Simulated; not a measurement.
An input (plane-wave PAW DFT at the PBE level (420 eV), no SOC):

Input:
```yaml
crystal:
  lattice:
    - [0, 3.2046321401, 3.1725858187]
    - [3.2046321401, 0, 3.1725858187]
    - [3.2046321401, 3.2046321401, 0]
  atoms:
    - { symbol: Sn, position: [0, 0, 0] }
    - { symbol: Te, position: [0.5, 0.5, 0.5] }
basis: { ecutwfc: 420, ecutrho_ratio: 4, xc_grid: 2, fft_grid_basis: typed }
kpoints: { mp_grid: { grid: [13, 13, 13] } }
hamiltonian:
  xc: pbe
  dispersion: none
  pseudopotentials: { kind: paw }
scf: { occupations: { method: fermi_dirac, width: 0.05 }, convergence: { dr2_threshold: 0.0000000002 } }
relax: { f_tol: 0.005, max_steps: 50 }
output: { forces: true, stress: true }
checkpoint: { write: state.ck, write_every: 1000 }
```

### Question
Which symmetry and how many k-points will the program report, and about how many plane waves at Γ?

### Answer
Space group I4/mmm (ITA 139) with 16 operations, k-points 196 of 2197, and 1243 plane waves at Γ.

### Question
And the final pressure?

### Answer
0.43 GPa (compression positive).

The cells carry an imposed strain or load. Whether these cells are dynamically stable was not tested. All final runs are without spin polarisation. The cell was made from SnTe in the rock salt structure (space group Fm-3m, No. 225) by this change: uniaxial strain ε_zz = −1.00 %.
